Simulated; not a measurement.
**Step by step: energy of one magnetic order of RbMnF3 over another**

Subject: the energy of antiferromagnetic RbMnF3 (A) over ferromagnetic RbMnF3 (B), both in the same perovskite structure. The value is E(A) − E(B), in meV per atom.

A: RbMnF3 (distorted cubic perovskite, P4/mmm), 10 atoms in the cell; spin state with PBE: moments up on 1 and down on 1 atoms, net moment 0.0 μB a cell.
```
CELL_PARAMETERS angstrom
      4.29950     0.00000     0.00000
      0.00000     4.29950     0.00000
      0.00000     0.00000     8.57675
ATOMIC_POSITIONS crystal
  Rb 0.00000 0.00000 0.75000
  Mn 0.50000 0.50000 0.00000
  F  0.50000 0.00000 0.00000
  F  0.00000 0.50000 0.00000
  F  0.50000 0.50000 0.75000
  Rb 0.00000 0.00000 0.25000
  Mn 0.50000 0.50000 0.50000
  F  0.50000 0.00000 0.50000
  F  0.00000 0.50000 0.50000
  F  0.50000 0.50000 0.25000
```
Directions of the spins, in the order of the atoms (0 for none): 0 + 0 0 0 0 - 0 0 0.

B: RbMnF3 (cubic perovskite, Pm-3m), 5 atoms in the cell; spin state with PBE: net moment 5.0 μB a cell.
```xyz
5
Lattice="4.3012 0.0000 0.0000 0.0000 4.3012 0.0000 0.0000 0.0000 4.3012" Properties=species:S:1:pos:R:3 pbc="T T T"
Rb     0.0000     0.0000     0.0000
Mn     2.1506     2.1506     2.1506
F      2.1506     0.0000     2.1506
F      0.0000     2.1506     2.1506
F      2.1506     2.1506     0.0000
```

Setting: static, neutral cells (PAW) whose structures rest at the PBE level. The program runs with its default PAW set. Other levels take these structures. The lattices are those relaxed with PBE, so at other levels the solids can be strained. A dispersion term (D3(BJ), or D4 for r2SCAN) was computed beside these levels and is taken off wherever the name lacks it. No Hubbard U is applied. Spin states are those reached from the starting moments, not proven ground states. Where moments are parallel, another order may lie lower. The spin orders are those of the cells' starts and needn't be lowest. A is B's perovskite doubled along c, with Mn layers of alternating spin and a very slight tetragonal distortion, so the difference is essentially magnetic and not one between polymorphs.

Total energies of the cells in eV, at zero smearing width. They compare only within one column; the weights balance every element.

| cell | atoms | weight | r2SCAN |
|---|---|---|---|
| A: RbMnF3 (distorted cubic perovskite) | 10 | +1 | -19235.05476 |
| B: RbMnF3 (cubic perovskite) | 5 | −2 | -9617.50851 |

r2SCAN: (-19235.05476) − 2 × (-9617.50851) = -0.038 eV; dividing by 10 atoms gives -4 meV/atom.
